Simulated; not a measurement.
**A computed series for Pd: response to strain**

Take Pd in the fcc (Cu type) structure (space group Fm-3m, No. 225; a = 3.945 Å; relaxed with 0.1 eV smearing) as the base. Axes: x, y, z lie along the cube axes.

Strains are applied to the cell and any free atomic positions relax; under biaxial strain the out-of-plane vector relaxes too.

Level of theory: PBE (plane waves to 420 eV, PAW, no spin-orbit coupling).

| change | shortest interatomic distance | space group |
|---|---|---|
| base | 2.790 Å | Fm-3m (No. 225) |
| biaxial strain −1.34 %, plane normal [001], relaxed out of plane | ___ | I4/mmm (No. 139) |
| isotropic strain +4.35 % | 2.911 Å | Fm-3m (No. 225) |
| uniaxial strain ε_yy = −2.96 % | 2.749 Å | I4/mmm (No. 139) |
| uniaxial strain ε_zz = −0.83 % | 2.778 Å | I4/mmm (No. 139) |
| tensor shear ε_yz = +1.82 % | 2.739 Å | Immm (No. 71) |

### Question
What belongs in the blanks?

### Answer

- biaxial strain −1.34 %, plane normal [001], relaxed out of plane, shortest interatomic distance: 2.752 Å

Whether these cells are dynamically stable was not tested. All final runs are without spin polarisation. Pd lies near a magnetic instability that expansion can trigger; it was not tested.

The program is a code for electronic structure.
